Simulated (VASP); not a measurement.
## Mg2Si: energy against volume

Mg2Si (antifluorite, Fm-3m, 21.438 Å³/atom and stress up to 0.01 GPa in the relaxed cell, cube axes along x, y and z) under an equal strain ε along all three axes. PBE in VASP (plane waves, PAW), 480 eV, 8×8×8 Γ-centred mesh, Gaussian smearing 0.05 eV; ions are relaxed, or left where forces stay under 0.02 eV/Å, within the symmetry of each cell.

Here V stands for volume and E for E less E0.

| volume (Å³/atom) | E less E0 (meV/atom) | pressure (GPa) |
|---|---|---|
| 20.1770 | 13.99 | 3.74 |
| 20.4875 | 7.74 | 2.71 |
| 20.8010 | 3.38 | 1.75 |
| 21.1178 | 0.83 | 0.84 |
| 21.4378 | 0.00 | -0.01 |
| 21.7609 | 0.82 | -0.80 |
| 22.0873 | 3.21 | -1.54 |
| 22.4170 | 7.10 | -2.24 |
| 22.7499 | 12.43 | -2.88 |
| 23.4256 | ? | ? |

Q: Fit E against V with the third-order Birch-Murnaghan form, a cubic in V^(-2/3), and predict the withheld value at V = 23.4256.

A: With u = V^(-2/3) - 0.130, the rows have u = 0.004926, 0.003559, 0.002214, 0.000888, -0.000417, -0.001703, -0.002970, -0.004219, -0.005449. Least squares gives E = 0.084 + 403.4·u + 490545·u² + 135367·u³. Residuals (row less fit): -0.001, 0.001, -0.003, 0.001, -0.001, 0.001, 0.001, -0.004, 0.001; standard error 0.002 (degrees of freedom: 5). Its minimum lies at u = -0.000411, so V0 = (0.129589)^(-3/2) = 21.44. There d²E/du² = 980800 and d³E/du³ = 812200, so B0 = (4/9) × 21.44^(-7/3) × 980800 × 0.160218 = 54.7 GPa (the last factor turns the table's units into GPa), and B0' = 4 + (2/3) × 0.129589 × (812200)/980800 = 4.1. B0' rests on the cubic coefficient alone and has a standard error well under 0.1 from these residuals. At the withheld row, u = -0.007856, so E = 0.084 + 403.4 × (-0.007856) + 490545 × (-0.007856)² + 135367 × (-0.007856)³ = 27.124 meV/atom. The calculation gives 27.10 meV/atom, 0.024 meV/atom below the prediction (0.1 % of the range of E in the table). The row lies outside the fitted rows, so this is an extrapolation. The scatter of the fitted rows lies at the last printed digit.

Other structures, which can take over under pressure, weren't tried. The same form fitted to the pressure column gives B0' = 4.1; series where the two differ by over 0.4 aren't shown. Rows are the converged runs of the series near zero and its far end, less any whose ions stayed unrelaxed beside relaxed ones; series whose fitted rows scatter by over a few per cent of the range, as at a crossing or softening among them, aren't shown in this form.
